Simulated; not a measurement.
Model: wurtzite AlN(10-10), 3x2 cell, 3 double layers, lowest double layer fixed; cell 9.3 x 10.0 Å; about 6 Å thick over the host's atoms, 24 atoms held. Calculation: PBE-D3(BJ) (plane waves to 420 eV, PAW). Sampling: 1x1x1 k points. The slab states were run without spin polarisation. A thicker slab, a larger cell or a denser mesh can move such energies by a tenth of an eV or more. Each barrier is the saddle point's height over the relaxed start (climbing-image NEB, finished by a saddle search where needed); no vibrational corrections are included. The saddle order is not shown. The ends were relaxed from one prepared geometry each.

The reaction: C2H2 binds by two atoms to two surface sites (to an N site 1.8 Å from the first). Bonds to break: none. Bonds to form or keep: N(36)-C(a1), Al(37)-C(a0).

Relaxed start, atoms near the reaction:

| atom | x (Å) | y (Å) | z (Å) |
|---|---|---|---|
| Al(2) | 1.559 | 2.444 | 6.437 |
| N(3) | 1.582 | 4.344 | 6.378 |
| N(12) | 0.009 | 6.836 | 7.221 |
| Al(13) | 0.015 | 5.078 | 6.989 |
| Al(14) | 1.560 | 7.415 | 6.435 |
| N(15) | 1.550 | 9.316 | 6.346 |
| Al(16) | 1.572 | 4.954 | 4.526 |
| N(17) | 1.559 | 6.851 | 4.557 |
| N(24) | 3.114 | 1.830 | 7.227 |
| Al(25) | 3.114 | 10.028 | 6.968 |
| Al(26) | 4.669 | 2.444 | 6.436 |
| N(27) | 4.647 | 4.344 | 6.378 |
| N(31) | 3.114 | 4.363 | 3.663 |
| N(36) | 3.114 | 6.879 | 7.210 |
| Al(37) | 3.114 | 5.086 | 7.147 |
| Al(38) | 4.669 | 7.414 | 6.435 |
| N(39) | 4.678 | 9.316 | 6.346 |
| Al(40) | 4.656 | 4.954 | 4.525 |
| N(41) | 4.670 | 6.851 | 4.557 |
| Al(42) | 3.114 | 7.442 | 3.724 |
| N(60) | 6.220 | 6.836 | 7.221 |
| Al(61) | 6.214 | 5.078 | 6.988 |
| C(a0) | 3.117 | 3.911 | 9.228 |
| C(a1) | 3.120 | 5.093 | 9.535 |
| H(a2) | 3.123 | 6.120 | 9.844 |
| H(a3) | 3.116 | 2.896 | 8.759 |

Question: What does the calculation give for this step?

Answer: Barrier 0.30 eV forward and 1.73 eV back, reaction energy -1.43 eV.

Question: How long are the bonds that change, at the top of the path?

Answer: 
```
pair          start (Å)  top (Å)  end (Å)
------------  ---------  -------  -------
N(36)-C(a1)        2.93     2.32     1.45
Al(37)-C(a0)       2.39     2.11     1.94
```
